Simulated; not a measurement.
Amorphous Zr$_{36}$O$_{72}$, 108 atoms at 5.28 g/cm³, one PBE-relaxed geometry, zone centre. Methods: PBE, scalar-relativistic without spin-orbit coupling; r2SCAN, scalar-relativistic without spin-orbit coupling; HSE06, scalar-relativistic without spin-orbit coupling. Plane waves to 420 eV (r2SCAN 500 eV); exact exchange is cut at the cell's faces. At PBE the levels at the filled edge of the gap are localised (band-tail or defect states), and the nearest spread-out levels lie 3.6 eV apart at the zone centre. All rungs ran without spin polarisation.

The cell was made by melting and quenching with the CHGNet potential and then relaxed with DFT. O atoms were pushed apart under 1.9 Å during the dynamics, to hinder bonds among them. The hot cell started wider than the set density and was brought back towards it in steps. It is the lowest in DFT energy of 4 quenches. It is a model cell: composition and starting density were chosen by hand, and all elements were melted together. No dispersion term was used. A short ab initio anneal came between quench and relaxation. Its density started from a set value of 5.32 and ended at 5.28 g/cm³. Cooling (nominally 240 K/ps over its main leg) ran many orders faster than in experiment, which tends to leave more defects and strain. One small periodic cell is one sample of the glass; other quenches scatter about these values. The volume was free in the relaxation, at fixed shape. Stress components on the final sampling reach 0.8 GPa.

The relaxation ran on the zone centre alone. At PBE the level gap is 3.26 eV on a 2×2×2 Γ-centred mesh, and the spacing at the zone centre alone 3.29 eV.

Problem. What zone-centre spacing does r2SCAN give, roughly?

Solution. 3.73 eV (+0.44 eV against PBE).

Problem. What zone-centre spacing does HSE06 give, roughly?

Solution. 4.80 eV (+1.51 eV against PBE).

The highest filled and the lowest empty state spread over these numbers of atoms (participation numbers): PBE: 7.4 and 19.6; r2SCAN: 7.2 and 18.1; HSE06: 7.5 and 17.8.
